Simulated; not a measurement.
Thickness series in TiTe2

The reference is TiTe$_{2}$ in the CdI2 type structure (space group P-3m1, No. 164; layered, stacked along the Cartesian z axis).

```xyz
3
Lattice="3.6973 0.0000 0.0000 -1.8487 3.2020 0.0000 0.0000 0.0000 6.3840" Properties=species:S:1:pos:R:3 pbc="T T T"
Ti     0.0000     0.0000     0.0000
Te     0.0000     2.1346     1.7307
Te     1.8487     1.0673     4.6533
```

Free-standing slabs (3 atom(s) a layer) normal to the stacking axis with 15 Å of vacuum; in-plane cell relaxed.

Levels (PAW): PBE-D3(BJ) (420 eV, spin-orbit coupling left out); r2SCAN+rVV10 (500 eV, no spin-orbit coupling).

The base cell above is that of PBE-D3(BJ); each level relaxes its own structures.

```csv
case,"thickness between the outermost nuclei, PBE-D3(BJ)","thickness between the outermost nuclei, r2SCAN+rVV10"
1 layer,3.53 Å,?
2 layers,9.99 Å,10.12 Å
3 layers,16.42 Å,16.80 Å
4 layers,22.77 Å,?
```

What belongs in the blanks?


- 1 layer, thickness between the outermost nuclei, r2SCAN+rVV10: 3.43 Å
- 4 layers, thickness between the outermost nuclei, r2SCAN+rVV10: 23.45 Å

The two levels differ by at most about 0.68 Å. They put the cases in the same order.

No phonon test of stability was made. The final runs are not spin-polarised.
